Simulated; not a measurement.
Starting structure for S on the 1x1 (0001) surface of hexagonal WC (cut with top plane W), one in a 2x2 cell, started at the site 'over C at depth 1.4 Å'.

Host crystal: hexagonal WC, a metal or without a clear band gap (PBE).

```xyz
29
Lattice="5.8441 0.0000 0.0000 -2.9221 5.0611 0.0000 0.0000 0.0000 28.0000" Properties=species:S:1:pos:R:3 pbc="T T T"
W      0.0000     0.0000     9.7753
W     -1.4610     2.5306     9.7753
W      2.9221     0.0000     9.7753
W      1.4610     2.5306     9.7753
C      1.4610     0.8435    11.1335
C      0.0000     3.3741    11.1335
C      4.3831     0.8435    11.1335
C      2.9221     3.3741    11.1335
W      0.0000     0.0000    12.5749
W     -1.4610     2.5306    12.5749
W      2.9221     0.0000    12.5749
W      1.4610     2.5306    12.5749
C      1.4610     0.8435    14.0000
C      0.0000     3.3741    14.0000
C      4.3831     0.8435    14.0000
C      2.9221     3.3741    14.0000
W      0.0000     0.0000    15.4251
W     -1.4610     2.5306    15.4251
W      2.9221     0.0000    15.4251
W      1.4610     2.5306    15.4251
C      1.4610     0.8435    16.8665
C      0.0000     3.3741    16.8665
C      4.3831     0.8435    16.8665
C      2.9221     3.3741    16.8665
W      0.0000     0.0000    18.2247
W     -1.4610     2.5306    18.2247
W      2.9221     0.0000    18.2247
W      1.4610     2.5306    18.2247
S      1.4610     0.8435    20.3847
```

These are PBE (plane waves to 420 eV, PAW) values and carry that method's errors.

Set-up: 29 atoms, 8.4 Å thick at the start under the adsorbate (thin: gaps and levels are the slab's own); mesh 6x6x1; 0.1 eV smearing; dipole correction on; 12 atoms held, the rest relaxed; start symmetry kept, larger cells not searched; no spin, no spin-orbit, no U, no dispersion correction. Held atoms (counted from 1): 1, 2, 3, 4, 5, 6, 7, 8, 9, 10, 11, 12.

Which atoms move most when this structure relaxes, how far, and what energy is gained?

the energy falls by 1.15 eV. At the end it is bonded to 3 W. In PBE it is, or lies within 0.03 eV of, the lowest of the starts that converged. Moves over a fifth of the largest (Å, atoms counted from 1):

| atom | Δx | Δy | Δz |
|---|---|---|---|
| S29 | 0.00 | 0.00 | -0.44 |

Path of the relaxation:

| step | E − E_final (eV) | largest force component (eV/Å) |
|---|---|---|
| 1 | 1.149 | 4.044 |
| 2 | 0.311 | 2.556 |
| 3 | 0.017 | 0.272 |
| 4 | 0.001 | 0.098 |
| 5 | 0.000 | 0.013 |
